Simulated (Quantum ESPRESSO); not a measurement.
Quantum ESPRESSO run on rutile-type SiO2 (stishovite, P4_2/mnm when undistorted; one Si atom starts displaced along c, which lowers the symmetry to Cmm2; 6 atoms in the cell, lattice held fixed): relaxation of the atoms.

Method of the run: PBE, GBRV 1.5 ultrasoft (PBE) pseudopotentials (plane waves; Quantum ESPRESSO).

Input as run:

```fortran
&control
 calculation = 'relax',
 prefix = 'pwscf',
 outdir = './tmp',
 pseudo_dir = './',
 forc_conv_thr = 1.9e-03,
/
&system
 ibrav = 0,
 nat = 6,
 ntyp = 2,
 ecutwfc = 40,
 ecutrho = 200,
 occupations = 'smearing',
 smearing = 'fermi-dirac',
 degauss = 0.00147,
/
&electrons
 conv_thr = 1.0d-8,
 mixing_beta = 0.4,
/
&ions
/
ATOMIC_SPECIES
Si    28.0850  si_pbe_v1.uspp.F.UPF
O     15.9990  o_pbe_v1.2.uspp.F.UPF
CELL_PARAMETERS angstrom
   4.1925400000     0.0000000000     0.0000000000
   0.0000000000     4.1925400000     0.0000000000
   0.0000000000     0.0000000000     2.6780100000
ATOMIC_POSITIONS angstrom
Si    0.0000000000    0.0000000000    0.1500006961
Si    2.0962700000    2.0962700000    1.3390050000
O     1.2829172400    1.2829172400    0.0000000000
O     3.3791872400    0.8133527600    1.3390050000
O     0.8133527600    3.3791872400    1.3390050000
O     2.9096227600    2.9096227600    0.0000000000
K_POINTS automatic
5 5 8  0 0 0
```

Log, with long lists cut:

```
     Self-consistent Calculation

     iteration #  1     ecut=    40.00 Ry     beta= 0.40

     total energy              =    -148.70063082 Ry
     estimated scf accuracy    <       1.16891174 Ry

     iteration #  2     ecut=    40.00 Ry     beta= 0.40

     total energy              =    -148.92910841 Ry
     estimated scf accuracy    <       0.03001548 Ry

     iteration #  3     ecut=    40.00 Ry     beta= 0.40

     total energy              =    -148.93222639 Ry
     estimated scf accuracy    <       0.01223968 Ry

   [... 4 blocks of this kind left out ...]

     iteration #  8     ecut=    40.00 Ry     beta= 0.40

     total energy              =    -148.93352314 Ry
     estimated scf accuracy    <       0.00000026 Ry

     iteration #  9     ecut=    40.00 Ry     beta= 0.40
     End of self-consistent calculation

     the Fermi energy is    14.3424 ev

!    total energy              =    -148.93352321 Ry
     estimated scf accuracy    <          1.6E-09 Ry
     smearing contrib. (-TS)   =       0.00000000 Ry
     internal energy E=F+TS    =    -148.93352321 Ry

     convergence has been achieved in   9 iterations

     Forces acting on atoms (cartesian axes, Ry/au):

     atom    1 type  1   force =     0.00000000    0.00000000   -0.13773828
     atom    2 type  1   force =     0.00000000    0.00000000   -0.00118915
     atom    3 type  2   force =    -0.00243755   -0.00243755    0.00783533
     atom    4 type  2   force =    -0.02034840    0.02034840    0.06162839
     atom    5 type  2   force =     0.02034840   -0.02034840    0.06162839
   [... lines left out ...]
     Total force =     0.168440     Total SCF correction =     0.000095
     the Fermi energy is    14.3152 ev
!    total energy              =    -148.95268066 Ry
     Total force =     0.001903     Total SCF correction =     0.000027
     bfgs converged in   6 scf cycles and   5 bfgs steps
     Final energy             =    -148.9526806583 Ry
   [... lines left out ...]
Si               2.0962700000        2.0962700000        1.3633067513
O                1.2826060459        1.2826060459        0.0250879423
O                3.3788656779        0.8136743221        1.3642630446
O                0.8136743221        3.3788656779        1.3642630446
O                2.9099339541        2.9099339541        0.0250879423
End final coordinates

   JOB DONE.
```

The run converged. 

Summary of the result:
* **Free energy E − TS**: -2026.6045 eV
* **Top of the valence band (on the code's own zero)**: 10.40 eV
* **Gap on the k-point mesh**: 5.47 eV
* **Largest force (vector length)**: 0.023 eV/Å
* **Relaxation steps**: 5

The starting cell has typed, rounded lattice constants, without a prior relaxation at this level. Its lattice was rescaled by up to half a per cent. For this run, on top of that: one atom moved by 0.15 angstrom. The relaxation keeps the symmetry of its start, so its end need not be a minimum.

Cost on one core of a shared machine: roughly 50 s.
